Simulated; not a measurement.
Start of a relaxation of (SrO)7/(LiCl)7 rock salt (110) superlattice on SrO:

```
CELL_PARAMETERS angstrom
      3.67359     0.00000     0.00000
      0.00000     5.19525     0.00000
      0.00000     0.00000    25.50499
ATOMIC_POSITIONS crystal
  Sr 0.00000 0.00000 0.00000
  O  0.00000 0.50000 0.00000
  Sr 0.50000 0.50000 0.07202
  O  0.50000 0.00000 0.07202
  Sr 0.00000 0.00000 0.14403
  O  0.00000 0.50000 0.14403
  Sr 0.50000 0.50000 0.21605
  O  0.50000 0.00000 0.21605
  Sr 0.00000 0.00000 0.28807
  O  0.00000 0.50000 0.28807
  Sr 0.50000 0.50000 0.36009
  O  0.50000 0.00000 0.36009
  Sr 0.00000 0.00000 0.43210
  O  0.00000 0.50000 0.43210
  Li 0.50000 0.50000 0.50353
  Cl 0.50000 0.00000 0.50353
  Li 0.00000 0.00000 0.57437
  Cl 0.00000 0.50000 0.57437
  Li 0.50000 0.50000 0.64521
  Cl 0.50000 0.00000 0.64521
  Li 0.00000 0.00000 0.71605
  Cl 0.00000 0.50000 0.71605
  Li 0.50000 0.50000 0.78689
  Cl 0.50000 0.00000 0.78689
  Li 0.00000 0.00000 0.85773
  Cl 0.00000 0.50000 0.85773
  Li 0.50000 0.50000 0.92857
  Cl 0.50000 0.00000 0.92857
```

Calculation: PBE (plane waves to 420 eV, PAW). Scalar-relativistic, without spin–orbit coupling. Its k-point mesh 7×5×1, Fermi–Dirac width 0.01 eV.

Held fixed: cell quantities a, b, angles; free forces relaxed under 0.02 eV/Å.

**Question.** What does it relax into, and how much energy is released?

**Answer.** The energy falls by 1.408 eV, and the end has space group Pmmm, which the start had and the run cannot lower.

```
CELL_PARAMETERS angstrom
      3.67359     0.00000     0.00000
      0.00000     5.19525     0.00000
      0.00000     0.00000    25.91730
ATOMIC_POSITIONS crystal
  Sr 0.00000 0.00000 0.00673
  O  0.00000 0.50000 0.00506
  Sr 0.50000 0.50000 0.07272
  O  0.50000 0.00000 0.07330
  Sr 0.00000 0.00000 0.14573
  O  0.00000 0.50000 0.14562
  Sr 0.50000 0.50000 0.21605
  O  0.50000 0.00000 0.21605
  Sr 0.00000 0.00000 0.28637
  O  0.00000 0.50000 0.28648
  Sr 0.50000 0.50000 0.35938
  O  0.50000 0.00000 0.35880
  Sr 0.00000 0.00000 0.42537
  O  0.00000 0.50000 0.42704
  Li 0.50000 0.50000 0.48605
  Cl 0.50000 0.00000 0.51051
  Li 0.00000 0.00000 0.58219
  Cl 0.00000 0.50000 0.57431
  Li 0.50000 0.50000 0.64291
  Cl 0.50000 0.00000 0.64680
  Li 0.00000 0.00000 0.71605
  Cl 0.00000 0.50000 0.71605
  Li 0.50000 0.50000 0.78919
  Cl 0.50000 0.00000 0.78530
  Li 0.00000 0.00000 0.84991
  Cl 0.00000 0.50000 0.85779
  Li 0.50000 0.50000 0.94605
  Cl 0.50000 0.00000 0.92160
```
